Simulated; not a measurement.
The starting structures come from a database of crystals and need not be the phases stable at ambient conditions.

By PBEsol, the system below comes out a metal.

Given:

```yaml
crystal:
  lattice:
    - [3.90106, 0.00000, 0.00000]
    - [0.00000, 12.68085, 0.00000]
    - [1.95053, 6.34042, 1.95053]
  atoms:
    - { symbol: Sr, position: [0.00000, 0.64564, 0.00000] }
    - { symbol: Sr, position: [0.00000, 0.35436, 0.00000] }
    - { symbol: Ru, position: [0.00000, 0.00000, 0.00000] }
    - { symbol: O, position: [0.00000, 0.16164, 0.00000] }
    - { symbol: O, position: [0.00000, 0.83836, 0.00000] }
    - { symbol: O, position: [0.50000, 0.00000, 0.00000] }
    - { symbol: O, position: [0.50000, 0.50000, 0.00000] }
```

Space group of this cell: I4/mmm. The cell is taken as given; by PBEsol its mean pressure is -5.0 GPa.

Signs of the converged moments (0: under 0.4 μB), in the order of the atoms: 0 0 0 0 0 0 0.

The current flows along the normal of the first two printed cell vectors, the (100) plane of the conventional cell. No spin-orbit coupling; the value is a mean over 0.1 eV about the Fermi level. The run is spin-polarised and ends weakly ferromagnetic, with 0.32 μB per cell; this order is imposed and was not compared with others, nor with a non-magnetic state.

Question: Compute, with PBEsol run with an electronic-structure code, the ballistic conductance per area.

Answer: 0.60 × 10¹⁵ S/m² for both spins together, about half from each. Any spin polarisation is too small to resolve on the 24 × 8 mesh across the current.
